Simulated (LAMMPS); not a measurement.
Twist boundaries about [110] in Cu (fcc) at 0 K, each the lowest of many starting structures. By symmetry, 70.5° and 109° give the same boundary, so the difference between their excess volumes is scatter of the search, not an effect of the angle.

Computed with classical force field (static), pair style eam/alloy, file AlCu.eam.alloy (LAMMPS).

| rotation (°) | energy | Σ | excess volume | plane |
|---|---|---|---|---|
| 70.5 | 0.626 J/m² | 3 | 0.08 Å | (110) |
| 109 | 0.626 J/m² | 3 | 0.10 Å | (110) |
| 141 | 0.892 J/m² | 9 | 0.24 Å | (110) |
